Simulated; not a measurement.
CdTe, response to strain

Base system: CdTe in the zinc blende structure (space group F-43m, No. 216; a = 6.558 Å). Axes: x, y, z lie along the cube axes.

Strains are applied to the cell and any free atomic positions relax; under biaxial strain the out-of-plane vector relaxes too.

Calculations: r2SCAN, no spin-orbit coupling.

Candidates:
(a) biaxial strain −0.83 %, plane normal [111], relaxed out of plane
(b) biaxial strain −2.50 %, plane normal [111], relaxed out of plane
(c) biaxial strain −2.08 %, plane normal [111], relaxed out of plane
(d) biaxial strain −1.67 %, plane normal [111], relaxed out of plane
(e) biaxial strain −1.25 %, plane normal [111], relaxed out of plane

Notes on the quantities. in-plane stress: mean in-plane stress (compression positive).

### Question
Order them by in-plane stress, highest first.

### Answer
(b) biaxial strain −2.50 %, plane normal [111], relaxed out of plane (+1.9 GPa), (c) biaxial strain −2.08 %, plane normal [111], relaxed out of plane (+1.6 GPa), (d) biaxial strain −1.67 %, plane normal [111], relaxed out of plane (+1.2 GPa), (e) biaxial strain −1.25 %, plane normal [111], relaxed out of plane (+0.9 GPa), (a) biaxial strain −0.83 %, plane normal [111], relaxed out of plane (+0.6 GPa)

No phonon test of stability was made.
